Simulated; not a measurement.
**fcc Cu: the defect V_Cu+V_Cu**

Method: PBE, PAW (plane waves to 420 eV). Details: 32-site cell; 6×6×6 shifted k-points; start: the Cu site; Cu 2.57 Å away; no Hubbard U; finite-size errors of tenths of an eV; the relaxation kept the symmetry of the starting site; relaxed from one start, so a lower configuration may exist.

Neighbours after relaxation, in Å: of the emptied site: Cu 2.52, Cu 2.52, Cu 2.53, Cu 2.53, Cu 2.53, Cu 2.53, Cu 2.53, Cu 2.54 (the shell may go on); of the emptied site: Cu 2.52, Cu 2.52, Cu 2.53, Cu 2.53, Cu 2.53, Cu 2.53, Cu 2.54, Cu 2.54 (the shell may go on).

Formation energies E_f are those of the neutral cell. Chemical conditions: host crystal and elements as references (Δμ(Cu) = 0.00 eV; only phases computed here count, gases as isolated molecules at 0 K). Reference phases: Cu: fcc Cu.

| charge | moment (μB) | point group | largest move off a lattice site (Å) | E_f, host crystal and elements as references (eV) |
|---|---|---|---|---|
| 0 | not spin-polarised | D2h | 0.05 | 2.16 |

Point groups are those of the whole cell at tolerances of 0.03 and 0.1 Å ("near" where only the looser one holds); none is given for unsettled states.

All states together cost around 17 core-minutes (rough).
